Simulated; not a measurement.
## Short convergence ladders for CuZn (P4mm, 2 atoms in the cell)

```yaml
crystal:
  lattice:
    - [2.94115, 0.00000, 0.00000]
    - [0.00000, 2.94115, 0.00000]
    - [0.00000, 0.00000, 2.94115]
  atoms:
    - { symbol: Zn, position: [0.50000, 0.50000, 0.51700] }
    - { symbol: Cu, position: [0.00000, 0.00000, 0.00000] }
```

Base method: PBE (plane waves, PAW).

Base settings: basis.ecutwfc = 420 eV; kpoints.mp_grid.grid = 11 11 11; hamiltonian.xc = pbe; hamiltonian.pseudopotentials = {kind: paw} (the program's default PAW files); scf.occupations.method = gaussian; scf.occupations.width = 0.1 eV.

The count of work is k-points × plane waves × bands × iterations; it is no time. 

**The width of Fermi-Dirac smearing**

In this ladder: kpoints.mp_grid.grid = 18 18 18; scf.occupations.method = fermi_dirac.

Narrow widths need finer meshes than wide ones, so the last steps can hold mesh noise.

Only quantities that move along the ladder and can be compared are tabulated; pressure and forces are left out, as mesh noise rules them at narrow widths.

| scf.occupations.width | free energy less the last step's (meV/atom) | energy extrapolated to zero width less the last step's (meV/atom) |
|---|---|---|
| 1 eV | -523.07 | 106.82 |
| 0.5 eV | -104.49 | 8.64 |
| 0.3 eV | -35.52 | 0.51 |
| 0.2 eV | -15.10 | 0.19 |
| 0.1 eV | -2.96 | 0.08 |
| 0.05 eV | 0.00 | 0.00 |

Widest scf.occupations.width that holds the energy extrapolated to zero width within 2 meV/atom of the last step, with all finer ones: 0.3 eV; the step before is off by 8.6 meV/atom.

Widest scf.occupations.width that holds the free energy within 5 meV/atom: not settled: the last two steps still differ by 3.0 meV/atom, over half the tolerance, so the ladder does not show it.

The extrapolation to zero width removes most of the smearing's effect on the energy.

**The width of Methfessel-Paxton smearing**

In this ladder: kpoints.mp_grid.grid = 18 18 18; scf.occupations.method = methfessel_paxton.

Narrow widths need finer meshes than wide ones, so the last steps can hold mesh noise.

Only quantities that move along the ladder and can be compared are tabulated; pressure and forces are left out, as mesh noise rules them at narrow widths.

| scf.occupations.width | free energy less the last step's (meV/atom) |
|---|---|
| 1 eV | 1.12 |
| 0.5 eV | 0.23 |
| 0.3 eV | 0.13 |
| 0.2 eV | 0.07 |
| 0.1 eV | 0.00 |
| 0.05 eV | 0.00 |

Widest scf.occupations.width that holds the free energy within 0.5 meV/atom of the last step, with all finer ones: 0.5 eV; the step before is off by 1.1 meV/atom.

**The mesh under tetrahedron occupations**

In this ladder: scf.occupations.method = tetrahedron; scf.occupations.width = default.

Only quantities that move along the ladder and can be compared are tabulated.

```csv
kpoints.mp_grid.grid,free energy less the last step's (meV/atom),pressure (GPa),count of work / last
5 5 5,-23.41,2.88,0.010
6 6 6,-8.76,2.73,0.027
7 7 7,-2.78,2.88,0.027
9 9 9,0.79,2.92,0.051
11 11 11,-0.83,2.89,0.086
14 14 14,0.29,2.89,0.20
17 17 17,0.14,2.92,0.28
21 21 21,-0.12,2.93,0.49
26 26 26,0.00,2.94,1.0
```

Coarsest kpoints.mp_grid.grid that holds the free energy within 0.5 meV/atom of the last step, with all finer ones: 14 14 14, at 0.20 of the last step's count of work; the step before is off by 0.83 meV/atom.

Coarsest kpoints.mp_grid.grid that holds the pressure within 0.1 GPa of the last step, with all finer ones: 7 7 7, at 0.027 of the last step's count of work; the step before is off by 0.21 GPa.

On the base run: the starting cell has typed, rounded lattice constants, without a prior relaxation at this level. Its lattice was rescaled by up to half a per cent. One atom was moved a little off its site on purpose. Spin polarisation is off. The program's pressure includes its estimate of the finite-basis (Pulay) stress.

Left out of this page: 4 runs of the series outside the window shown, repeating another row's setting, or not comparable.

Keys are those of the program.
